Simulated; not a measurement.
For CsCl-type SrO (model structure), PBE-D4 (PAW) gives:

lattice parameter a: 3.111 Å
formation enthalpy: -2.418 eV/atom

**Question.** What does r²SCAN (plane waves, PAW) give for the same quantities?

**Answer.** 
- lattice constant a: 3.103 Å (decreases by 0.3 %)
- formation enthalpy: -2.598 eV/atom (moves by -0.180 eV/atom)

Changes are worked out from the printed values. Formation enthalpies are static-lattice 0 K values against fcc Sr and O₂ gas. In the PBE-D4 runs behind the formation enthalpy, an interatomic distance lies near a switch of the dispersion term, which can move a relaxed cell.

Unless a cell is named, each level is at its own relaxed cell (PBE-D4 15.06, r²SCAN 14.94 Å³/atom).

The program's density-functional and Hartree–Fock values are scalar-relativistic unless marked +SOC, with PAW data made under PBE.

A model structure was made by putting elements into a prototype or built by hand; it is no filed structure, need not be a known phase, and can be a saddle point held by its symmetry.
